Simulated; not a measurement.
Base system: YN in the rock salt structure (space group Fm-3m, No. 225; a = 4.896 Å). Axes: x, y, z lie along the cube axes.

All numbers come from r2SCAN (plane waves to 500 eV, PAW, no SOC).

Base values:

- Electron mass: 1.3 mₑ along k, 0.15 mₑ across (at X)

It is then changed as follows: the cell is stretched by 2.08 % along x with no lateral relaxation; the atoms relax in the strained cell.

### Question
How does this affect the electron mass?

### Answer
The electron mass goes from 1.3 mₑ along k, 0.15 mₑ across (at X) to 1.3 mₑ along k, and across k 0.16 mₑ along x but 0.15 mₑ along the remaining cube axis (at the X points on y and z, which now lie below the one on x).

### Question
How does this affect the stress?

### Answer
The stress (xx, yy, zz, yz, xz, xy; compression positive) amounts to (-6.14, -1.73, -1.73, 0.00, 0.00, 0.00) GPa.

The levels and masses belong to the bands next to the band gap. Masses are band curvatures over ±0.01 Å⁻¹ around the edge. Along k means along the line from Γ to the band edge. Stability against distortions was not tested.

The program is a quantum-chemistry and plane-wave code.
